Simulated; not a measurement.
Take Ta in the bcc (W type) structure (space group Im-3m, No. 229; a = 3.3205 Å; relaxed with 0.1 eV smearing) as the base. Axes: x, y, z lie along the cube axes.

(Cell as relaxed with PBE.)

Levels (PAW): PBE (420 eV, no spin-orbit coupling); r2SCAN (500 eV, without spin-orbit coupling).

Each level relaxes its own structure.

| base | PBE | r2SCAN |
|---|---|---|
| volume per atom | 18.30 Å³ | 18.07 Å³ |
| lattice parameter a | 6.275 bohr | 6.248 bohr |
| band gap | zero | zero |

Modification: biaxial strain +0.84 %, plane normal [110], relaxed out of plane (Cartesian); in-plane vectors clamped, the third vector and the atoms free.

```csv
quantity,PBE,r2SCAN
"pressure (mean of the normal stresses, compression positive)",-1.5 GPa,[?]
volume per atom,18.45 Å³,[?]
```

Question: What does r2SCAN give?

Answer: 
- pressure (mean of the normal stresses, compression positive), r2SCAN: -1.5 GPa
- volume per atom, r2SCAN: 18.21 Å³

PBE's volume per atom lies 0.24 Å³ above r2SCAN's (1.3 %); the two agree on the pressure. Neither level is exact; r2SCAN is the comparison here, not a measurement.

Whether these cells are dynamically stable was not tested. All final runs are without spin polarisation.
